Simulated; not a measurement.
A stack in vacuum: SnS2 (√7×√7) on WS2 (3×3), twisted by 139.1° (WS2 trigonal-prismatic (1H); SnS2 octahedral (1T); layers strained to one cell).

The numbers are results of PBE+D3(BJ) (plane waves to 420 eV, PAW), not measurements. Scalar-relativistic, without spin–orbit coupling; with elements this heavy it can move edges by tenths of an eV. Its k-point mesh 4×4×1, Fermi–Dirac width 0.01 eV. A dipole correction is on.

**Question.** Predict its spacing, binding, gap and band alignment.

**Answer.** The gap between facing atomic planes is 3.19 Å. The step of the vacuum level across the stack (top less bottom) is +0.02 eV, the in-plane strain of SnS2 against the same sheet relaxed alone comes out as -2.2 % and the interaction energy of the frozen layers comes out as -21.3 meV/Å². The interaction energy without the D3 term at this geometry comes out as +4.8 meV/Å², the PBE gap over the mesh and listed points off it is 0.63 eV and the valence and conduction edges under the vacuum level of the lower face is 5.69 and 5.07 eV. The valence and conduction offsets, upper less lower, from the shift of the potential inside the sheets is -0.90 and -1.28 eV and the pair of offsets from the separate layers' vacuum levels is -0.90 and -1.29 eV. The alignment is type II (staggered).
